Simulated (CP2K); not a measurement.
CP2K run on Rb (Pm-3m, 1 atom in the cell): self-consistent single point.

Method: Wu-Cohen GGA, GPW, DZVP-MOLOPT-SR-GTH basis, GTH-PBE potentials (GTH_POTENTIALS) run with CP2K.

```xyz
1
Lattice="4.4933 0.0000 0.0000 0.0000 4.4933 0.0000 0.0000 0.0000 4.4933" Properties=species:S:1:pos:R:3 pbc="T T T"
Rb     0.0000     0.0000     0.0000
```

Reference input (self-consistent single point, DFT PBE, GPW, DZVP-MOLOPT-SR-GTH basis, GTH-PBE potentials (GTH_POTENTIALS)): CUTOFF = 500 Ry; REL_CUTOFF = 40 Ry; SMEAR/METHOD = MARZARI_VANDERBILT; SIGMA = 0.272 eV; KPOINTS/SCHEME = MONKHORST-PACK 6 6 6; GAMMA_CENTERED = T; XC_FUNCTIONAL = PBE; Rb/BASIS_SET = DZVP-MOLOPT-SR-GTH; Rb/POTENTIAL = GTH-PBE-q9; METHOD = GPW; EPS_DEFAULT = 1e-10; NGRIDS = 5. This run's input differs from it in these lines:

```diff
@@ -44,3 +44,7 @@
     &XC
-      &XC_FUNCTIONAL PBE
+      &XC_FUNCTIONAL
+        &GGA_X_WC
+        &END GGA_X_WC
+        &GGA_C_PBE
+        &END GGA_C_PBE
       &END XC_FUNCTIONAL
```

Log, with long lists cut:

```
 SCF WAVEFUNCTION OPTIMIZATION

  Step     Update method      Time    Convergence         Total energy    Change
     1 NoMix/Diag. 0.30E+00      -     0.48183558       -24.0775826597 -2.41E+01
     2 Broy./Diag. 0.30E+00      -     0.00151014       -24.1092116475 -3.16E-02
     3 Broy./Diag. 0.30E+00      -     0.01886759       -24.0669785540  4.22E-02
     4 Broy./Diag. 0.30E+00      -     0.00152742       -24.0534034042  1.36E-02
     5 Broy./Diag. 0.30E+00      -     0.00044431       -24.0589548320 -5.55E-03
     6 Broy./Diag. 0.30E+00      -     0.00059173       -24.0585882823  3.67E-04
   [... 3 lines left out ...]
    10 Broy./Diag. 0.30E+00      -     0.00003400       -24.0571885512 -2.19E-04
    11 Broy./Diag. 0.30E+00      -     0.00000208       -24.0572547212 -6.62E-05
    12 Broy./Diag. 0.30E+00      -     0.00000260       -24.0572701799 -1.55E-05
    13 Broy./Diag. 0.30E+00      -     0.00000081       -24.0572732030 -3.02E-06
  *** SCF run converged in    13 steps ***

  Overlap energy of the core charge distribution:               0.00000000000000
  Self energy of the core charge distribution:                -46.63199619119211
  Core Hamiltonian energy:                                     10.29741502318182
  Hartree energy:                                              15.93829846601119
  Exchange-correlation energy:                                 -3.66055143482430
  Smearing free energy correction:                             -0.00043906589326
  Fermi energy:                                                 0.05404509459554

  Total energy:                                               -24.05727320295465

 ENERGY| Total FORCE_EVAL ( QS ) energy [hartree]            -24.057272455574360

 FORCES| Atomic forces [hartree/bohr]
   [... lines left out ...]

 STRESS| Analytical stress tensor [bar]
 STRESS|                        x                   y                   z
 STRESS|      x        2.15129576526E+03   3.60655343291E-05   3.60654853421E-05
 STRESS|      y        3.60655343291E-05   2.15129576526E+03   3.60654705911E-05
 STRESS|      z        3.60654853421E-05   3.60654705911E-05   2.15129576526E+03
 STRESS| 1/3 Trace                                             2.15129576526E+03
```

The run converged in 13 iterations. Against the reference run the pressure falls from 0.32 to 0.22 GPa, a marked change for so soft a metal.

The starting cell was generated: these elements placed on a structure prototype, without a prior relaxation; it need not be a known phase or ordering of this composition. Its lattice was rescaled by a random factor within 2.5 % of one. Values carry the incompleteness of an atom-centred basis. The potentials were made for another functional than the one used.
